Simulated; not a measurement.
Start from AlN in the zinc blende structure (space group F-43m, No. 216; a = 4.403 Å). Axes: x, y, z lie along the cube axes.

Level of theory: PBE, no spin-orbit coupling.

For the base:

- Smallest direct gap: 3.98 eV
- Band gap: 3.31 eV

Modification: biaxial strain −2.00 %, plane normal [001], relaxed out of plane (Cartesian); in-plane vectors clamped, the third vector and the atoms free.

Question: Estimate the effect on the smallest direct gap.

Answer: The smallest direct gap grows by 0.108 eV to 4.08 eV.

Question: What happens to the ratio −ε⊥/ε∥?

Answer: The ratio −ε⊥/ε∥ amounts to 1.01.

Question: Estimate the effect on the band gap.

Answer: The band gap drops by 0.11 eV to 3.20 eV.

Whether these cells are dynamically stable was not tested. This is not the structure that AlN has at room temperature and ambient pressure.
